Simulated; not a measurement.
**Response to strain in WSi2**

Start from WSi2 (space group I4/mmm, No. 139; a = 3.1853 Å, c = 7.7731 Å; relaxed with 0.1 eV smearing). Axes: x, y, z lie along a, b, c of the conventional cell.

Strains are applied to the cell and any free atomic positions relax; under biaxial strain the out-of-plane vector relaxes too.

Method: plane-wave PAW DFT at the LDA level (unnamed code 420 eV), no spin-orbit coupling.

Candidates:
(a) biaxial strain −1.00 %, plane normal [001], relaxed out of plane
(b) biaxial strain +2.00 %, plane normal [001], relaxed out of plane
(c) biaxial strain −2.50 %, plane normal [001], relaxed out of plane

Order them by out-of-plane strain, highest first.

(c) biaxial strain −2.50 %, plane normal [001], relaxed out of plane (+1.05 %), (a) biaxial strain −1.00 %, plane normal [001], relaxed out of plane (+0.39 %), (b) biaxial strain +2.00 %, plane normal [001], relaxed out of plane (-0.67 %)

Whether these cells are dynamically stable was not tested. All final runs are without spin polarisation.
